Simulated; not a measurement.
Results of PBEsol (PAW) for VS₂ (P6₃/mmc, No. 194; start mp-1013525).

Settings: plane-wave cutoff 520 eV, 24×24×6 k mesh (along the axes of the cell as run), Fermi–Dirac smearing 0.05 eV, spin-polarised with ferromagnetic order (V moments parallel within and between layers), scalar-relativistic PAW data made under PBE.

Cell (relaxed with PBE-D3(BJ)):

```yaml
crystal:
  lattice:
    - [3.13571, 0.00000, 0.00000]
    - [-1.56786, 2.71560, 0.00000]
    - [0.00000, 0.00000, 11.58263]
  atoms:
    - { symbol: V, position: [0.66667, 0.33333, 0.75000] }
    - { symbol: V, position: [0.33333, 0.66667, 0.25000] }
    - { symbol: S, position: [0.33333, 0.66667, 0.87784] }
    - { symbol: S, position: [0.66667, 0.33333, 0.12216] }
    - { symbol: S, position: [0.66667, 0.33333, 0.37784] }
    - { symbol: S, position: [0.33333, 0.66667, 0.62216] }
```

### Question
Predict the magnetic moment (largest site, within a sphere).

### Answer

- magnetic moment (largest site, within a sphere) = 0.52 μB

The run finds no gap.

Note: the magnetic order was assumed, not searched for or taken from measurement; cell and atoms aren't relaxed at this level (pressure -1.2 GPa); the layer spacing is held at that of PBE-D3(BJ), as PBEsol has no dispersion term.

Moments are spin moments.

Static lattice: no zero-point or thermal effects.

Computing time: roughly 90 core-seconds.

A start named mp-… is a Materials Project structure, which can be a computed phase never made.
